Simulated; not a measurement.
The parent structure is CsSnI3 in the cubic perovskite structure (space group Pm-3m, No. 221; a = 6.271 Å).

(Cell as relaxed with PBE.)

Levels (PAW): PBE (420 eV, spin-orbit coupling left out); PBEsol (420 eV, spin-orbit coupling left out).

Each level relaxes its own structure.

```csv
base,PBE,PBEsol
volume per atom,49.33 Å³,46.08 Å³
lattice parameter a,6.271 Å,6.130 Å
band gap,0.45 eV,0.10 eV
```

Perturbation: every lattice vector is stretched by 3.43 %, atoms relaxed at fixed cell.

```csv
quantity,PBE,PBEsol
band gap,0.83 eV,…
pressure,-1.17 GPa,…
hole mass,0.097 mₑ (at R),…
energy relative to the base (free energy F),+19 meV/atom,…
```

Task: What does PBEsol give?

Result: 
- band gap, PBEsol: 0.54 eV
- pressure, PBEsol: -1.44 GPa
- hole mass, PBEsol: 0.059 mₑ (at R)
- energy relative to the base (free energy F), PBEsol: +24 meV/atom

PBE's band gap lies 0.295 eV above PBEsol's; PBE's pressure lies 0.27 GPa above PBEsol's; PBE's energy relative to the base lies 4.8 meV/atom below PBEsol's. Neither level is exact; PBEsol is the comparison here, not a measurement.

Spin-orbit coupling, missing from the scalar runs, can matter with I. The cells carry an imposed strain or load. Masses are band curvatures over ±0.01 Å⁻¹ around the edge. Whether these cells are dynamically stable was not tested. Many cubic perovskites are stable only at high temperature; tilts and polar distortions were not tested. The zero or small gap of CsSnI3 can change with the level of theory.
